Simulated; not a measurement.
Start from HgF2 in the fluorite structure (space group Fm-3m, No. 225; a = 5.539 Å). Axes: x, y, z lie along the cube axes.

The values are results of PBEsol (PAW, no spin-orbit coupling), not measurements.

One thing is altered: every lattice vector is shortened by 1.50 %; the atoms relax in the strained cell.

Problem. Predict the stress tensor and what it implies for the stiffness.

Solution. Stress of the strained cell less that of the base (GPa, compression positive):
```
   5.16    0.00    0.00
   0.00    5.16    0.00
   0.00    0.00    5.16
```

Then B = −ΔP/(ΔV/V₀) with ΔV/V₀ = -0.0443 gives secant stiffness values (nonlinear terms included at this strain): B ≈ 116 GPa.

As a check, the harmonic strain energy −½ V₀ Δσ:ε is 10 meV/atom; the computed energy rise is 9.7 meV/atom.

No phonon test of stability was made.
